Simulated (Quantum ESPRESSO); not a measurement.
# A self-consistent single point of Ge4Ir (P3_121, 15 atoms in the cell) with Quantum ESPRESSO

Level of theory: PBEsol, PSlibrary PAW (PBE) pseudopotentials (plane waves; Quantum ESPRESSO 7.5).

This input was run:

```fortran
&CONTROL
    calculation = 'scf'
    prefix = 'ge4ir'
    outdir = './work'
    pseudo_dir = './'
    tprnfor = .true.
    tstress = .true.
/
&SYSTEM
    ibrav = 4
    A = 6.2347302507
    C = 7.7999600000
    nat = 15
    ntyp = 2
    ecutwfc = 35
    ecutrho = 350
    occupations = 'smearing'
    smearing = 'cold'
    degauss = 0.0099958
    input_dft = 'pbesol'
/
&ELECTRONS
    conv_thr = 1.0d-10
/
ATOMIC_SPECIES
Ge    72.6300  Ge.pbe-n-kjpaw_psl.1.0.0.UPF
Ir   192.2170  Ir.pbe-n-kjpaw_psl.1.0.0.UPF
ATOMIC_POSITIONS {crystal}
Ge    0.0000000000    0.6159800000    0.6666666667
Ge    0.3840200000    0.3840200000    0.0000000000
Ge    0.6159800000    0.0000000000    0.3333333333
Ge    0.0000000000    0.0745200000    0.6666666667
Ge    0.9254800000    0.9254800000    0.0000000000
Ge    0.0745200000    0.0000000000    0.3333333333
Ge    0.7804300000    0.2615200000    0.8827800000
Ge    0.7384800000    0.5189100000    0.2161133333
Ge    0.4810900000    0.2195700000    0.5494466667
Ge    0.2615200000    0.7804300000    0.1172200000
Ge    0.5189100000    0.7384800000    0.7838866667
Ge    0.2195700000    0.4810900000    0.4505533333
Ir    0.6830000000    0.6830000000    0.5000000000
Ir    0.3170000000    0.0000000000    0.8333333333
Ir    0.0000000000    0.3170000000    0.1666666667
K_POINTS {automatic}
5 5 4  0 0 0
```

Output (repeated stretches shortened):

```
     file Ir.pbe-n-kjpaw_psl.1.0.0.UPF: wavefunction(s)  6P 5D renormalized
     G-vector sticks info
     --------------------
     sticks:   dense  smooth     PW     G-vecs:    dense   smooth      PW
     Sum        3343    1345    379               195777    49675    7451

     bravais-lattice index     =            4
     lattice parameter (alat)  =      11.7819  a.u.
     unit-cell volume          =    1771.9642 (a.u.)^3
     number of atoms/cell      =           15
     number of atomic types    =            2
     number of electrons       =        75.00
     number of Kohn-Sham states=           46
     kinetic-energy cutoff     =      35.0000  Ry
     charge density cutoff     =     350.0000  Ry
     scf convergence threshold =      1.0E-10
     mixing beta               =       0.7000
     number of iterations used =            8  plain     mixing
     Exchange-correlation= PBESOL
                           (   1   4  10   8   0   0   0)

     crystal axes: (cart. coord. in units of alat)
               a(1) = (   1.000000   0.000000   0.000000 )
               a(2) = (  -0.500000   0.866025   0.000000 )
               a(3) = (   0.000000   0.000000   1.251050 )

     reciprocal axes: (cart. coord. in units 2 pi/alat)
               b(1) = (  1.000000  0.577350 -0.000000 )
               b(2) = (  0.000000  1.154701  0.000000 )
               b(3) = (  0.000000 -0.000000  0.799328 )

     ./Ge.pbe-n-kjpaw_psl.1.0.0.UPF
     Pseudo is Projector augmented-wave + core cor, Zval =  4.0
     Shape of augmentation charge: PSQ
     Using radial grid of 1207 points,  4 beta functions with:
     Q(r) pseudized with 0 coefficients

     ./Ir.pbe-n-kjpaw_psl.1.0.0.UPF
     Pseudo is Projector augmented-wave + core cor, Zval =  9.0
     Shape of augmentation charge: PSQ
     Using radial grid of 1277 points,  6 beta functions with:
     Q(r) pseudized with 0 coefficients

     atomic species   valence    mass     pseudopotential
     Ge                4.00    72.63000     Ge( 1.00)
     Ir                9.00   192.21700     Ir( 1.00)

      6 Sym. Ops. (no inversion) found ( 4 have fractional translation)

   Cartesian axes

     site n.     atom                  positions (alat units)
         1        Ge     tau(   1) = (  -0.3079900   0.5334543   0.8340334  )
         2        Ge     tau(   2) = (   0.1920100   0.3325711   0.0000000  )
         3        Ge     tau(   3) = (   0.6159800   0.0000000   0.4170167  )
         4        Ge     tau(   4) = (  -0.0372600   0.0645362   0.8340334  )
         5        Ge     tau(   5) = (   0.4627400   0.8014892   0.0000000  )
         6        Ge     tau(   6) = (   0.0745200   0.0000000   0.4170167  )
         7        Ge     tau(   7) = (   0.6496700   0.2264830   1.1044020  )
         8        Ge     tau(   8) = (   0.4790250   0.4493892   0.2703686  )
         9        Ge     tau(   9) = (   0.3713050   0.1901532   0.6873853  )
        10        Ge     tau(  10) = (  -0.1286950   0.6758722   0.1466481  )
        11        Ge     tau(  11) = (   0.1496700   0.6395424   0.9806815  )
        12        Ge     tau(  12) = (  -0.0209750   0.4166362   0.5636648  )
        13        Ir     tau(  13) = (   0.3415000   0.5914954   0.6255251  )
        14        Ir     tau(  14) = (   0.3170000   0.0000000   1.0425418  )
        15        Ir     tau(  15) = (  -0.1585000   0.2745301   0.2085084  )

     number of k points=    17  Marzari-Vanderbilt smearing, width (Ry)=  0.0100
                       cart. coord. in units 2pi/alat
        k(    1) = (   0.0000000   0.0000000   0.0000000), wk =   0.0200000
        k(    2) = (   0.0000000   0.0000000   0.1998321), wk =   0.0400000
        k(    3) = (   0.0000000   0.0000000  -0.3996642), wk =   0.0200000
   [... 14 lines left out ...]

     Dense  grid:   195777 G-vectors     FFT dimensions: (  72,  72,  90)

     Smooth grid:    49675 G-vectors     FFT dimensions: (  45,  45,  60)

     Initial potential from superposition of free atoms

     starting charge      74.9906, renormalised to      75.0000

     Self-consistent Calculation

     iteration #  1     ecut=    35.00 Ry     beta= 0.70
     Davidson diagonalization with overlap
     ethr =  1.00E-02,  avg # of iterations =  2.0

     Threshold (ethr) on eigenvalues was too large:
     Diagonalizing with lowered threshold

     Davidson diagonalization with overlap
     ethr =  8.23E-04,  avg # of iterations =  2.1

     total energy              =   -4067.62566782 Ry
     estimated scf accuracy    <       0.59442033 Ry

     iteration #  2     ecut=    35.00 Ry     beta= 0.70
     Davidson diagonalization with overlap
     ethr =  7.93E-04,  avg # of iterations =  3.7

     total energy              =   -4067.28535958 Ry
     estimated scf accuracy    <       4.39104014 Ry

     iteration #  3     ecut=    35.00 Ry     beta= 0.70
     Davidson diagonalization with overlap
     ethr =  7.93E-04,  avg # of iterations =  3.6

     total energy              =   -4067.93513570 Ry
     estimated scf accuracy    <       0.00800038 Ry

   [... 7 blocks of this kind left out ...]

     iteration # 11     ecut=    35.00 Ry     beta= 0.70
     Davidson diagonalization with overlap
     ethr =  4.68E-10,  avg # of iterations =  1.6

     total energy              =   -4067.94480611 Ry
     estimated scf accuracy    <       0.00000008 Ry

     iteration # 12     ecut=    35.00 Ry     beta= 0.70
     Davidson diagonalization with overlap
     ethr =  1.07E-10,  avg # of iterations =  4.7

     End of self-consistent calculation

          k = 0.0000 0.0000 0.0000 (  6183 PWs)   bands (ev):

    -3.7533  -1.4535  -1.4535   0.2551   0.8629   0.8629   0.8933   1.3581
     1.3581   2.0765   2.2010   2.2010   3.7240   3.7240   4.5678   4.5678
     4.6569   5.3653   5.5263   5.5263   5.5789   5.6422   5.6422   5.7943
     5.8449   5.8449   6.6633   6.6633   6.9101   7.0806   7.7677   7.8789
     7.8789   8.2697   8.5308   8.5308   8.6089   8.6089  10.9640  11.4887
    11.4887  11.9282  12.1552  12.1552  13.0818  13.0819

          k = 0.0000 0.0000 0.1998 (  6178 PWs)   bands (ev):

    -3.5989  -2.4063  -0.4502   0.3614   0.7604   0.8356   0.8893   1.2776
     1.5816   1.7404   2.0386   2.7452   3.6598   3.7262   4.2057   4.3294
     4.7949   4.8226   4.9448   5.0725   5.6508   5.8125   5.9179   5.9439
     6.2792   6.6134   6.6520   6.8822   6.9655   7.0206   7.3527   7.8850
     8.1011   8.2128   8.3518   8.4638   8.9971   9.7008  10.4513  10.5350
    11.3684  11.3979  11.6542  12.1816  12.7045  12.7719

   [... 15 blocks of this kind left out ...]

     the Fermi energy is     9.4523 ev

!    total energy              =   -4067.94480614 Ry
     estimated scf accuracy    <          7.4E-11 Ry
     smearing contrib. (-TS)   =      -0.00011178 Ry
     internal energy E=F+TS    =   -4067.94469436 Ry

     The total energy is F=E-TS. E is the sum of the following terms:
     one-electron contribution =      53.54053549 Ry
     hartree contribution      =      31.06758131 Ry
     xc contribution           =    -149.57553866 Ry
     ewald contribution        =    -227.55788812 Ry
     one-center paw contrib.   =   -3775.41938438 Ry

     convergence has been achieved in  12 iterations

     Forces acting on atoms (cartesian axes, Ry/au):

     atom    1 type  1   force =    -0.00060965    0.00105595   -0.00000000
     atom    2 type  1   force =    -0.00060965   -0.00105595    0.00000000
     atom    3 type  1   force =     0.00121931   -0.00000000   -0.00000000
     atom    4 type  1   force =    -0.00360259    0.00623987   -0.00000000
     atom    5 type  1   force =    -0.00360259   -0.00623987    0.00000000
     atom    6 type  1   force =     0.00720518    0.00000000    0.00000000
     atom    7 type  1   force =    -0.00262502    0.00212871    0.00269647
     atom    8 type  1   force =    -0.00053101   -0.00333769    0.00269647
     atom    9 type  1   force =     0.00315603    0.00120898    0.00269647
     atom   10 type  1   force =     0.00315603   -0.00120898   -0.00269647
     atom   11 type  1   force =    -0.00262502   -0.00212871   -0.00269647
     atom   12 type  1   force =    -0.00053101    0.00333769   -0.00269647
     atom   13 type  2   force =    -0.00016661   -0.00028857    0.00000000
     atom   14 type  2   force =     0.00033322    0.00000000    0.00000000
     atom   15 type  2   force =    -0.00016661    0.00028857    0.00000000

     Total force =     0.016514     Total SCF correction =     0.000018

          total   stress  (Ry/bohr**3)                   (kbar)     P=       -4.61
  -0.00003729  -0.00000000   0.00000000           -5.49       -0.00        0.00
  -0.00000000  -0.00003729   0.00000000           -0.00       -5.49        0.00
   0.00000000   0.00000000  -0.00001952            0.00        0.00       -2.87

   JOB DONE.
```

The run converged in 12 iterations.

The starting cell comes from a database of computed structures (which also holds hypothetical and non-ambient phases and stackings), without a prior relaxation at this level. Spin polarisation is off.

Cost on one core of a shared machine: roughly 4 min.
